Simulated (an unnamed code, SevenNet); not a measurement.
## How the equilibrium lattice constant a of L1₂ (Cu3Au-type) Pt₃Co moves with the method

No measured value is used here.

| level (code) | value (Å) |
|---|---|
| SevenNet-0 | 3.890 |
| LDA (unnamed code) | 3.801 |
| PBE (unnamed code) | 3.885 |
| PBE-D4 (unnamed code) | 3.849 |
| rVV10 (unnamed code) | 3.922 |
| r²SCAN-D4 (unnamed code) | 3.860 |
| LC-ωPBE (unnamed code) | 3.856 |

Spin-polarised runs: LDA (parallel moments), PBE (parallel moments), PBE-D4 (parallel moments), rVV10 (parallel moments), r²SCAN-D4 (parallel moments), LC-ωPBE (parallel moments). Density-functional levels without +SOC have no spin–orbit coupling. Cutoffs and k meshes differ between the levels. The unnamed code's density-functional and Hartree–Fock values are scalar-relativistic unless marked +SOC, with PAW data made under PBE.

Machine-learned potentials (SevenNet-0) are trained on DFT data: a solid inside that data is no test of them.

The unnamed code is an electronic-structure program.
